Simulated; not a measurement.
Take CaO in the rock salt structure (space group Fm-3m, No. 225; a = 4.8308 Å) as the base. Axes: x, y, z lie along the cube axes.

The values are results of an electronic-structure code, PBE, PAW, cutoff 420 eV, no spin-orbit coupling, not measurements.

Before the change:

The band gap is 3.66 eV, the electron mass is 1.4 mₑ along k, 0.44 mₑ across (at X) and the pressure is 0.00 GPa. The volume per atom is 14.09 Å³.

Now apply this change: tensile biaxial strain of 2.08 % in the plane normal to [111], as in epitaxy on a mismatched substrate; the out-of-plane cell vector and the atoms relax.

Q: Estimate the effect on the band gap, electron mass, pressure and volume per atom.

A: The band gap shrinks by 0.07 eV (3.66 eV → 3.59 eV); the electron mass changes from 1.4 mₑ along k, 0.44 mₑ across (at X) to 1.4 mₑ along k, 0.45 mₑ across (at X); the pressure (mean of the normal stresses, compression positive) goes from zero to -3.00 GPa; the volume per atom rises by 0.43 Å³ (14.09 Å³ → 14.52 Å³).

Effective masses come from finite differences of ±0.01 Å⁻¹. Along k means along the line from Γ to the band edge. No phonon test of stability was made.
